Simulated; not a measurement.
Starting structure for Ag on monolayer 1H WS2, one in a 3x3 cell, started at the site 'hollow S-S-S'.

Host crystal: monolayer 1H WS2, with a band gap (PBE, scalar-relativistic without spin-orbit coupling).

```yaml
crystal:
  lattice:
    - [9.56220, 0.00000, 0.00000]
    - [-4.78110, 8.28111, 0.00000]
    - [0.00000, 0.00000, 22.50000]
  atoms:
    - { symbol: W, position: [0.11111, 0.22222, 0.50000] }
    - { symbol: W, position: [0.11111, 0.55556, 0.50000] }
    - { symbol: W, position: [0.11111, 0.88889, 0.50000] }
    - { symbol: W, position: [0.44444, 0.22222, 0.50000] }
    - { symbol: W, position: [0.44444, 0.55556, 0.50000] }
    - { symbol: W, position: [0.44444, 0.88889, 0.50000] }
    - { symbol: W, position: [0.77778, 0.22222, 0.50000] }
    - { symbol: W, position: [0.77778, 0.55556, 0.50000] }
    - { symbol: W, position: [0.77778, 0.88889, 0.50000] }
    - { symbol: S, position: [0.22222, 0.11111, 0.56983] }
    - { symbol: S, position: [0.22222, 0.44444, 0.56983] }
    - { symbol: S, position: [0.22222, 0.77778, 0.56983] }
    - { symbol: S, position: [0.55556, 0.11111, 0.56983] }
    - { symbol: S, position: [0.55556, 0.44444, 0.56983] }
    - { symbol: S, position: [0.55556, 0.77778, 0.56983] }
    - { symbol: S, position: [0.88889, 0.11111, 0.56983] }
    - { symbol: S, position: [0.88889, 0.44444, 0.56983] }
    - { symbol: S, position: [0.88889, 0.77778, 0.56983] }
    - { symbol: S, position: [0.22222, 0.11111, 0.43017] }
    - { symbol: S, position: [0.22222, 0.44444, 0.43017] }
    - { symbol: S, position: [0.22222, 0.77778, 0.43017] }
    - { symbol: S, position: [0.55556, 0.11111, 0.43017] }
    - { symbol: S, position: [0.55556, 0.44444, 0.43017] }
    - { symbol: S, position: [0.55556, 0.77778, 0.43017] }
    - { symbol: S, position: [0.88889, 0.11111, 0.43017] }
    - { symbol: S, position: [0.88889, 0.44444, 0.43017] }
    - { symbol: S, position: [0.88889, 0.77778, 0.43017] }
    - { symbol: Ag, position: [0.00000, 0.00000, 0.64983] }
```

These are PBE (plane waves to 420 eV, PAW) values and carry that method's errors.

Model: 28-atom slab, 2x2x1 mesh, Fermi-Dirac 0.01 eV, dipole correction, 1 atoms held, the rest relaxed; held to the part of the start's symmetry that mesh and held atoms allow; spin-polarised, no spin-orbit, no U, no dispersion correction. Held atoms (counted from 1): 5.

Question: Which atoms move most when this structure relaxes, how far, and what energy is gained?

Answer: the energy falls by 0.15 eV. The run ends with a moment of 0.5 μB a cell, a value that depends on the mesh. At the end it is bonded to 3 S. In PBE it is, or lies within 0.03 eV of, the lowest of the starts that converged. Moves over a fifth of the largest (Å, atoms counted from 1):

```csv
atom,Δx,Δy,Δz
Ag28,-0.01,0.00,0.33
```

Path of the relaxation:

```tsv
step	E − E_final (eV)	largest force component (eV/Å)
1	0.154	1.016
2	0.047	0.388
3	0.004	0.118
4	0.000	0.023
5	0.000	0.023
```
